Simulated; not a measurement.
**CdTe, response to strain**

Base system: CdTe in the zinc blende structure (space group F-43m, No. 216).

```yaml
crystal:
  lattice:
    - [0.00000, 3.30901, 3.30901]
    - [3.30901, 0.00000, 3.30901]
    - [3.30901, 3.30901, 0.00000]
  atoms:
    - { symbol: Cd, position: [0.00000, 0.00000, 0.00000] }
    - { symbol: Te, position: [0.25000, 0.25000, 0.25000] }
```

Cartesian axes are those of the cell as printed.

Strains are applied to the cell and any free atomic positions relax; under biaxial strain the out-of-plane vector relaxes too.

The values are results of PBE (PAW; 420 eV plane waves; spin-orbit coupling left out), not measurements.

| biaxial strain, plane normal [111], relaxed out of plane (%) | out-of-plane strain (%) |
|---|---|
| -2.5 | 1.96 |
| -2.08 | 1.63 |
| -1.67 | 1.30 |
| -1.25 | ? |
| -0.83 | 0.64 |
| -0.42 | 0.32 |
| 0 | 0.00 |

Task: Fit ε⊥ = −νε + γε² (strains in %) to the rows shown and predict the withheld row.

Result: Least squares on the printed values gives ν = 0.77 (the biaxial Poisson response) and γ = 0.008 (largest residual 0.00 %); this predicts 0.97 %, and the run gives 0.96 %, in agreement.

No phonon test of stability was made.
